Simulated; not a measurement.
A 211-atom cell of Si vacancy + Si vacancy + Si vacancy + Si vacancy + Si vacancy + Si vacancy + Cu interstitial in silicon, charge −1, off equilibrium (a step of a relaxation). These are PBE, PAW (plane waves to 420 eV) values and carry that method's errors. Γ-point k-points, no spin polarisation. The relaxation began from the geometry relaxed at the charge before, with small random moves. Other starts of this defect can end lower.

```
211
Lattice="16.410 0.000 0.000 0.000 16.410 0.000 0.000 0.000 16.410" Properties=species:S:1:pos:R:3 pbc="T T T"
Si     0.006     0.034     0.005
Si    -0.013     2.746     2.746
Si     1.367     1.394     1.377
Si     1.362     4.123     4.108
Si     2.738     0.007     2.752
Si     2.720     2.765    -0.013
Si     4.111     1.363     4.120
Si     4.096     4.111     1.362
Si    -0.005    -0.083     5.553
Si    -0.015     2.685     8.210
Si     1.378     1.337     6.850
Si     1.308     4.121     9.556
Si     2.741    -0.039     8.215
Si     2.726     2.733     5.473
Si     4.104     1.345     9.585
Si     4.079     4.117     6.843
Si    -0.057    -0.108    10.945
Si    -0.040     2.749    13.640
Si     1.310     1.337    12.292
Si     1.332     4.123    15.008
Si     2.737     0.035    13.682
Si     2.690     2.728    10.924
Si     4.109     1.393    15.045
Si     4.060     4.115    12.295
Si    -0.045     5.526    -0.072
Si    -0.034     8.214     2.697
Si     1.339     6.852     1.328
Si     1.323     9.573     4.089
Si     2.718     5.485     2.715
Si     2.671     8.233    -0.066
Si     4.087     6.840     4.096
Si     4.082     9.576     1.346
Si    -0.027     5.488     5.468
Si    -0.223     8.410     8.161
Si     1.249     6.946     6.843
Si     1.184     9.739     9.550
Si     2.651     5.515     8.186
Si     2.694     8.210     5.455
Si     4.016     6.879     9.558
Si     4.084     9.550     6.824
Si    -0.091     5.534    10.887
Si    -0.223     8.408    13.456
Si     1.246     6.934    12.252
Si     1.267     9.617    14.941
Si     2.660     5.526    13.631
Si     2.613     8.309    10.893
Si     4.064     6.850    15.014
Si     4.056     9.593    12.277
Si    -0.043    10.970    -0.038
Si     0.029    13.691     2.723
Si     1.367    12.316     1.345
Si     1.381    15.031     4.129
Si     2.717    10.944     2.733
Si     2.775    13.690     0.035
Si     4.112    12.287     4.123
Si     4.139    15.042     1.406
Si    -0.048    10.954     5.469
Si     0.002    13.412     8.448
Si     1.353    12.286     6.856
Si     1.374    14.986     9.585
Si     2.729    10.933     8.196
Si     2.742    13.660     5.500
Si     4.097    12.295     9.582
Si     4.133    15.007     6.864
Si    -0.146    11.525    10.601
Si     0.074    13.750    13.748
Si     1.351    12.390    12.292
Si     1.433    15.086    15.108
Si     2.695    10.971    13.630
Si     2.787    13.708    10.967
Si     4.080    12.315    15.038
Si     4.127    15.075    12.334
Si     5.484     0.005     0.005
Si     5.464     2.729     2.734
Si     6.848     1.363     1.379
Si     6.842     4.082     4.103
Si     8.223    -0.021     2.756
Si     8.205     2.732    -0.009
Si     9.598     1.311     4.144
Si     9.576     4.115     1.342
Si     5.487    -0.021     5.492
Si     5.471     2.718     8.204
Si     6.878     1.312     6.863
Si     6.830     4.101     9.580
Si     8.275    -0.106     8.225
Si     8.214     2.699     5.477
Si     9.595     1.294     9.593
Si     9.589     4.052     6.852
Si     5.508    -0.017    10.948
Si     5.479     2.744    13.663
Si     6.878     1.331    12.324
Si     6.838     4.122    15.036
Si     8.285    -0.083    13.671
Si     8.207     2.700    10.932
Si     9.580     1.334    15.055
Si     9.560     4.056    12.317
Si     5.448     5.484    -0.018
Si     5.478     8.207     2.741
Si     6.833     6.836     1.349
Si     6.887     9.550     4.153
Si     8.197     5.462     2.727
Si     8.190     8.210    -0.040
Si     9.576     6.811     4.112
Si     9.561     9.549     1.350
Si     5.466     5.463     5.461
Si     5.441     8.177     8.182
Si     6.851     6.815     6.840
Si     6.797     9.534     9.549
Si     8.228     5.452     8.204
Si     8.301     8.190     5.561
Si     9.601     6.827     9.590
Si     9.752     9.511     7.017
Si     5.425     5.498    10.915
Si     5.431     8.213    13.639
Si     6.824     6.856    12.286
Si     6.826     9.570    14.997
Si     8.202     5.484    13.648
Si     8.205     8.233    10.911
Si     9.576     6.940    14.924
Si     9.562     9.852    12.005
Si     5.469    10.943    -0.021
Si     5.506    13.663     2.776
Si     6.857    12.285     1.382
Si     6.892    15.011     4.160
Si     8.237    10.918     2.762
Si     8.231    13.658     0.012
Si     9.628    12.258     4.163
Si     9.596    15.009     1.400
Si     5.494    10.920     5.499
Si     5.510    13.633     8.236
Si     6.896    12.254     6.891
Si     6.897    14.976     9.613
Si     8.274    10.874     8.285
Si     8.276    13.624     5.545
Si     9.629    11.966     9.890
Si     9.731    14.828     6.992
Si     5.468    10.931    10.934
Si     5.460    13.690    13.699
Si     6.800    12.312    12.333
Si     6.860    15.030    15.058
Si     8.211    10.946    13.626
Si     8.271    13.579    10.992
Si     9.588    12.283    15.029
Si     9.718    14.879    12.349
Si    10.946    -0.042     0.005
Si    10.939     2.719     2.734
Si    12.316     1.343     1.368
Si    12.314     4.101     4.091
Si    13.681    -0.019     2.775
Si    13.657     2.721    -0.043
Si    15.057     1.331     4.143
Si    15.028     4.114     1.328
Si    10.961    -0.104     5.538
Si    10.956     2.670     8.220
Si    12.328     1.294     6.857
Si    12.299     4.083     9.565
Si    13.638    -0.132     8.243
Si    13.668     2.703     5.472
Si    15.015     1.291     9.563
Si    15.049     4.062     6.826
Si    10.976    -0.141    10.899
Si    10.945     2.677    13.658
Si    12.298     1.283    12.275
Si    12.289     4.110    14.988
Si    13.681    -0.112    13.617
Si    13.658     2.691    10.923
Si    15.025     1.333    14.987
Si    14.992     4.124    12.264
Si    10.918     5.509    -0.084
Si    10.919     8.175     2.703
Si    12.293     6.878     1.278
Si    12.281     9.537     4.060
Si    13.649     5.500     2.689
Si    13.627     8.307    -0.119
Si    15.022     6.856     4.089
Si    15.015     9.592     1.323
Si    10.941     5.449     5.489
Si    11.226     8.167     8.483
Si    12.323     6.830     6.860
Si    13.682     5.426     8.171
Si    13.643     8.233     5.465
Si    14.919     6.926     9.514
Si    14.723     9.869     6.808
Si    10.905     5.421    10.954
Si    10.893     8.405    13.466
Si    12.237     6.916    12.204
Si    12.286     9.740    14.864
Si    13.617     5.527    13.596
Si    13.246     8.294    10.522
Si    14.983     6.931    14.927
Si    14.623     9.962    11.892
Si    10.931    10.931    -0.004
Si    10.972    13.633     2.775
Si    12.318    12.296     1.360
Si    12.347    14.976     4.160
Si    13.673    10.935     2.734
Si    13.706    13.707     0.049
Si    15.071    12.322     4.061
Si    15.068    15.075     1.393
Si    11.023    10.877     5.543
Si    11.174    13.279     8.451
Si    12.624    11.969     6.905
Si    12.455    14.822     9.725
Si    13.726    13.581     5.536
Si    15.081    14.880     6.986
Si    11.184    13.406    13.683
Si    12.320    14.980    15.046
Si    13.330    11.504    13.535
Si    15.030    12.385    15.023
Si    15.001    14.817    12.271
Cu    14.383    12.608    11.655
```

Which atoms (counted from 1) feel the largest forces, and how much energy is released by the end of this relaxation?


```tsv
atom	Fx	Fy	Fz	size (eV/Å)
Si203	0.28	0.22	0.21	0.42
Si65	0.16	-0.28	-0.09	0.34
Si191	-0.12	0.21	-0.12	0.27
Si210	-0.11	0.15	-0.17	0.25
Si208	-0.02	-0.17	0.13	0.21
```
Relaxation lowers the energy by 1.16 eV.
